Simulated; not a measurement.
## A computed series for CsPbBr3: response to strain

Base system: CsPbBr$_{3}$ in the cubic perovskite structure (space group Pm-3m, No. 221).

```
CsPbBr3
1.0
    6.00278     0.00000     0.00000
    0.00000     6.00278     0.00000
    0.00000     0.00000     6.00278
Cs Pb Br
1 1 3
Cartesian
  0.00000   0.00000   0.00000
  3.00139   3.00139   3.00139
  3.00139   0.00000   3.00139
  0.00000   3.00139   3.00139
  3.00139   3.00139   0.00000
```

Cartesian axes are those of the cell as printed.

Strains are applied to the cell and any free atomic positions relax; under biaxial strain the out-of-plane vector relaxes too.

Level of theory: Kohn–Sham DFT with the PBE functional, run with PAW and 420 eV plane waves, no spin-orbit coupling.

Notes on the quantities. pressure: mean of the normal stresses, compression positive.

```tsv
variant	pressure	ratio −ε⊥/ε∥	band gap
base	0.00 GPa	–	1.78 eV
biaxial strain −2.50 %, plane normal [111], relaxed out of plane	0.33 GPa	1.33	1.67 eV
biaxial strain −2.00 %, plane normal [111], relaxed out of plane	0.27 GPa	1.31	1.69 eV
biaxial strain −1.50 %, plane normal [111], relaxed out of plane	0.20 GPa	1.30	1.71 eV
biaxial strain −1.00 %, plane normal [111], relaxed out of plane	0.13 GPa	1.30	1.74 eV
biaxial strain −0.50 %, plane normal [111], relaxed out of plane	0.07 GPa	–	1.76 eV
```

With Pb present, leaving out spin-orbit coupling can change the band edges. No phonon test of stability was made. Many cubic perovskites are stable only at high temperature; tilts and polar distortions were not tested. This is not the structure that CsPbBr3 has at room temperature and ambient pressure.
